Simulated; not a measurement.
Starting structure for H on the 1x1 (100) surface of monoclinic HfO2 (cut with top plane 2 O), one in a 1x1 cell, started at the site 'hollow O-O-O over O at depth 6.8 Å'.

Host crystal: monoclinic HfO2, with a band gap (PBE, scalar-relativistic without spin-orbit coupling).

```xyz
25
Lattice="5.2120 0.0000 0.0000 0.0000 5.3525 0.0000 0.0000 0.0000 28.5000" Properties=species:S:1:pos:R:3 pbc="T T T"
O      0.9709     4.6213     9.5845
O      1.6351     1.9450     9.5845
Hf     0.3801     0.8579    10.6268
Hf     2.2259     3.5341    10.6268
O      3.8514     4.8211    11.3841
O      3.9666     2.1448    11.3841
O      1.2676     2.3508    12.0762
O      1.3384     5.0271    12.0762
Hf     2.8852     0.9369    12.8417
Hf     4.9328     3.6131    12.8417
O      3.4765     2.6859    13.8904
O      4.3415     0.0097    13.8904
O      0.8705     3.6102    14.6096
O      1.7355     0.9340    14.6096
Hf     0.2792     0.0068    15.6583
Hf     2.3268     2.6831    15.6583
O      3.8736     3.9453    16.4238
O      3.9444     1.2691    16.4238
O      1.2454     1.4751    17.1159
O      1.3606     4.1513    17.1159
Hf     2.9861     0.0858    17.8732
Hf     4.8320     2.7620    17.8732
O      3.5769     1.6749    18.9155
O      4.2411     4.3511    18.9155
H      0.9709     2.4487    19.4755
```

Calculation: PBE (plane waves to 420 eV, PAW).

Set-up: 25 atoms, 9.3 Å thick at the start under the adsorbate (thin: gaps and levels are the slab's own); mesh 4x4x1; 0.01 eV smearing; dipole correction on; 12 atoms held, the rest relaxed; no symmetry held; spin-polarised, no spin-orbit, no U, no dispersion correction. Held atoms (counted from 1): 1, 2, 3, 4, 5, 6, 7, 8, 9, 10, 11, 12.

Which atoms move most when this structure relaxes, how far, and what energy is gained?

the energy falls by 1.15 eV. The run ends with a moment of 0.0 μB a cell. At the end it is bonded to O. In PBE it is, or lies within 0.03 eV of, the lowest of the starts that converged. Moves over a fifth of the largest (Å, atoms counted from 1):

| atom | Δx | Δy | Δz |
|---|---|---|---|
| H25 | 2.43 | -0.62 | 0.44 |

Path of the relaxation:

| step | E − E_final (eV) | largest force component (eV/Å) |
|---|---|---|
| 1 | 1.145 | 0.295 |
| 4 | 1.062 | 0.103 |
| 8 | 0.823 | 1.063 |
| 12 | 0.202 | 0.498 |
| 15 | 0.077 | 0.257 |
| 18 | 0.045 | 0.072 |
| 22 | 0.004 | 0.157 |
| 26 | 0.000 | 0.008 |
